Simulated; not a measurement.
**GeSe: strain tensor (xx, yy, zz, yz, xz, xy) = (+0.38, −0.58, −1.26, +0.04, +0.55, −1.23) %**

The reference is GeSe in the GeS type structure (space group Pnma, No. 62; a = 10.5197 Å, b = 3.8238 Å, c = 4.1422 Å; layered, stacked along the Cartesian x axis). Axes: x, y, z lie along a, b, c of the conventional cell.

One thing is altered: the symmetric strain tensor [0.0038 -0.0123 0.0055; -0.0123 -0.0058 0.0003; 0.0055 0.0003 -0.0126]; the atoms relax in the strained cell.

Method: Kohn–Sham DFT with the PBEsol-D3(BJ) functional, run with PAW and 420 eV plane waves, no spin-orbit coupling, earlier PAW set. Settings: 3×9×8 k-points, 0.05 eV Fermi–Dirac smearing.

The volume per atom falls by 0.31 Å³ (20.83 Å³ → 20.52 Å³) and the space group changes from Pnma (No. 62) to P-1 (No. 2). The shortest interatomic distance stays essentially unchanged (2.559 Å against 2.558 Å) and the energy goes up by 2.1 meV/atom. The pressure (mean of the normal stresses, compression positive) goes from zero to 0.6 GPa and the band gap becomes zero (base: 0.11 eV). The largest internal atomic displacement comes out as 0.038 Å and the stress (xx, yy, zz, yz, xz, xy; compression positive) is (0.0, 1.0, 0.7, 0.0, -0.3, 0.5) GPa (rough).

Final structure:

```xyz
8
Lattice="10.5597 -0.1289 0.0579 -0.0468 3.8016 0.0013 0.0228 0.0014 4.0900" Properties=species:S:1:pos:R:3 pbc="T T T"
Ge     6.4922     2.7421     2.4679
Ge     9.3189     0.8634     0.4235
Ge     4.0434     0.9321     1.6813
Ge     1.2167     2.8108     3.7257
Se     3.7575     2.8305     4.0619
Se     1.5069     0.9153     2.0135
Se     6.7781     0.8437     0.0873
Se     9.0287     2.7589     2.1357
```

Cost of the whole job for the changed cell (relaxation, final SCF and bands): about 6 core-minutes (a rough figure).

A case with no gap was solved on a k-mesh chosen for an insulator, which is coarse for it. Without a gap, meshes like the base's 3×9×8 leave anisotropic stresses uncertain by several tenths of a GPa, and small strain energies with them. Whether these cells are dynamically stable was not tested. All final runs are without spin polarisation. The zero or small gap of GeSe can change with the level of theory.
